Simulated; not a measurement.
What tensor shear ε_xy = −3.05 % does to CsCl

Consider CsCl in the CsCl type structure (space group Pm-3m, No. 221; a = 4.205 Å). Axes: x, y, z lie along the cube axes.

Perturbation: a pure shear with ε_xy = ε_yx = -0.0305; the atoms relax in the strained cell.

Level of theory: PBE, no SOC. k-mesh 8×8×8 (Γ-centred); smearing 0.05 eV (Fermi–Dirac).

* **Volume per atom**: 37.15 Å³ (base 37.18 Å³)
* **Shortest interatomic distance**: 3.568 Å (base 3.642 Å)
* **Energy relative to the base (free energy F)**: +2.1 meV/atom
* **Pressure (mean of the normal stresses, compression positive)**: 0.10 GPa (base 0.01 GPa)
* **Band gap**: 5.00 eV (base 5.01 eV)
* **Gap character**: direct at Γ (base direct at Γ)
* **Valence-band top at Γ (three highest levels, from the VBM)**: 0.00, -0.01, -0.03 eV (base 0.00, 0.00, 0.00 eV)
* **Valley order (the lowest conduction-band minima on the path, energy above the VBM, named in the base's zone)**: Γ 5.00 eV; M along [110] 5.82 eV; M along [011] 5.86 eV (base Γ 5.01 eV; M along ⟨110⟩ 5.89 eV)
* **Stress (xx, yy, zz, yz, xz, xy; compression positive)**: (0.09, 0.09, 0.10, 0.00, 0.00, 0.30) GPa

Final structure:

```yaml
crystal:
  lattice:
    - [4.20527, -0.12826, 0.00000]
    - [-0.12826, 4.20527, 0.00000]
    - [0.00000, 0.00000, 4.20527]
  atoms:
    - { symbol: Cs, position: [0.00000, 0.00000, 0.00000] }
    - { symbol: Cl, position: [0.50000, 0.50000, 0.50000] }
```

Whether these cells are dynamically stable was not tested. Labels are those of the standard path for the cell's own space group.
